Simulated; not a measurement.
# Fault energy of cubic Si on sliding a {111} glide plane along <112>

Cell of 6 layers at fixed height, atoms free along the normal alone. Materials are held in the type named, stable or not.

These are PBE (plane waves to 420 eV, PAW) values and carry that method's errors. Scalar-relativistic, without spin–orbit coupling; PBE gaps are too small against experiment.

| slide (a/6<112>) | γ (mJ/m²) |
|---|---|
| 0.2 | 870 |
| 0.4 | 1659 |
| 0.5 | 1762 |
| 0.6 | 1661 |
| 0.8 | 893 |
| 1.25 | ___ |

Task: Complete the blanks.

Result: 
- 1.25, γ (mJ/m²): 2218
